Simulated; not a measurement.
Model: Si(100) 2x1 dimer surface, one row of 4 dimers, 5 layers, bottom layer H-capped and fixed, every top atom capped by H; cell 7.7 x 15.3 Å; two neighbouring H replaced by SH; about 5 Å thick over the host's atoms, 24 atoms held; the lower dihydride is canted and the layers over it are shifted sideways by a few tenths of an Å, alike in all states. The numbers are results of PBE-D3(BJ) (plane waves to 420 eV, PAW), not measurements. k mesh 2 x 1 x 1. Some slab states were started with spin and the others were run without it. No spin-orbit coupling. No Hubbard U. A thicker slab, a larger cell or a denser mesh can move such energies by a tenth of an eV or more. All energies are electronic energies at 0 K, without vibrations. Each state was relaxed from one prepared geometry.

One WF6 a cell is brought to Si(100)-2x1:H with two SH. Relaxed result near the molecule:

```csv
atom,x (Å),y (Å),z (Å)
H(30),1.117,4.468,9.001
H(31),4.654,4.472,8.989
H(63),3.356,8.428,10.099
H(65),0.993,7.091,9.834
W(a0),3.378,4.508,12.227
F(a1),2.649,5.682,10.977
F(a2),4.093,3.334,13.473
F(a3),5.079,4.883,11.587
F(a4),1.670,4.136,12.856
F(a5),3.220,3.121,11.000
F(a6),3.523,5.902,13.441
```

Problem. What is the adsorption energy against the free WF6 and the slab before, and how much of it is dispersion?

Solution. -0.28 eV (negative: bound); the D3 term gives -0.27 eV of it. Its closest contacts to the rest of the cell: F(a1)...H(65) 2.46 Å, F(a3)...H(31) 2.66 Å, F(a1)...H(30) 2.78 Å.
